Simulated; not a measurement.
Al on the 1x1 (10-10) surface of wurtzite AlN (cut with top plane Al + N), one in a 2x1 cell, energies for each (31.4 Å²). Energies are against an atom of fcc Al, without zero-point or thermal terms; each row is named by its start (#2, #3: further inequivalent places of a kind).

Host crystal: wurtzite AlN, with a band gap (PBE, scalar-relativistic without spin-orbit coupling).

Calculation: PBE (plane waves to 420 eV, PAW).

Model: 33-atom slab, 8.9 Å thick at the start under the adsorbate (thin: gaps and levels are the slab's own), 3x4x1 mesh, Fermi-Dirac 0.01 eV, dipole correction, 16 atoms held, the rest relaxed; each run with such symmetry as its start has; spin-polarised, no spin-orbit, no U, no dispersion correction.

A negative adsorption energy means that the adsorbate is more stable on the surface than in its reference. Starts that drift may end in the same place. Heights count from the host atoms within 0.3 Å of the top one. The moments of 0.5 μB are a product of the coarse mesh: the number of filled bands differs between its k-points, as in a metal. Neither these moments nor the order of the rows at 0.70 and 0.75 eV is settled without a denser mesh.

```tsv
starting site	E_ads (eV)	height (Å)	nearest host atom (Å)	bonded to	change of the vacuum step (eV)	lateral drift (Å)	moment (μB)
top N	0.75	1.75	N 1.92	N	0.75	0.7	0.5
top Al	0.75	1.75	N 1.92	N	0.73	2.5	0.5
top Al #2	1.00	1.59	N 2.16	Al + 2 N	1.14	0.5	0.5
hollow Al-Al-N-N	0.75	1.75	N 1.92	N	0.74	2.2	0.5
hollow beside Al	0.70	1.71	N 1.93	Al + N	0.67	0.8	1.0
bridge Al-Al-Al-N (span 3.1 Å)	1.00	1.59	N 2.16	Al + 2 N	1.14	1.0	0.5
```
